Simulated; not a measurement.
Results of PBEsol+SOC (plane waves, PAW) for fluorite HfO₂ (high-temperature phase).

Numerical settings: plane-wave cutoff 520 eV, 8×8×8 k mesh, PAW data made under PBE.

Computed at the level's own relaxed cell.

Hill averages of the elastic tensor: K = 265.4 GPa, G = 116.3 GPa. Volume 10.681 Å³/atom, mean atomic mass 70.163 u.

### Question
Work out the density, the sound velocities of a polycrystal and the elastic Debye temperature at this level.

### Answer
ρ = 1.66054 × 70.163/10.681 = 10.908 g/cm³. v_l = √[(K + 4G/3)/ρ] = 6.209 km/s and v_t = √(G/ρ) = 3.265 km/s. The mean follows from 3/v_m³ = 1/v_l³ + 2/v_t³: v_m = 3.651 km/s. Θ_D = (ħ/k_B) v_m (6π²/V)^(1/3) = 76.38 K Å s/km × 3.651 × 1.7699 Å⁻¹ = 494 K, counting all atoms of the cell.

Note: symmetry holds this phase in the static calculation, where it need not be a minimum; held by symmetry at 0 K, a high-temperature phase can be a saddle point.

The program is a first-principles code.
